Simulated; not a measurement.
Pt on the 1x1 (111) surface of fcc Cu, one in a 2x2 cell, energies for each (22.8 Å²). Energies are against an atom of fcc Pt, without zero-point or thermal terms; each row is named by its start. No converged result for: 1 more start.

Method: PBE (plane waves to 420 eV, PAW).

Set-up: 17 atoms, 6.2 Å thick at the start under the adsorbate (thin: gaps and levels are the slab's own); mesh 6x6x1; 0.1 eV smearing; dipole correction on; 8 atoms held, the rest relaxed; each run with such symmetry as its start has; spin-polarised, no spin-orbit, no U, no dispersion correction.

A negative adsorption energy means that the adsorbate is more stable on the surface than in its reference. Heights count from the host atoms within 0.3 Å of the top one. The three sites lie within 0.03 eV of each other, too close for one mesh and a thin slab to settle their order.

```
starting site                           E_ads (eV)  height (Å)  nearest host atom (Å)  bonded to  Δ work function (eV)  lateral drift (Å)  moment (μB)
--------------------------------------  ----------  ----------  ---------------------  ---------  --------------------  -----------------  -----------
hollow Cu-Cu-Cu over Cu at depth 2.1 Å        1.30        1.86                Cu 2.44       3 Cu                 -0.16                0.0          0.0
hollow Cu-Cu-Cu over Cu at depth 4.1 Å        1.27        1.85                Cu 2.43       3 Cu                 -0.17                0.0          0.0
bridge Cu-Cu (span 2.6 Å)                     1.29        1.82                Cu 2.40       4 Cu                 -0.16                0.1          0.0
```
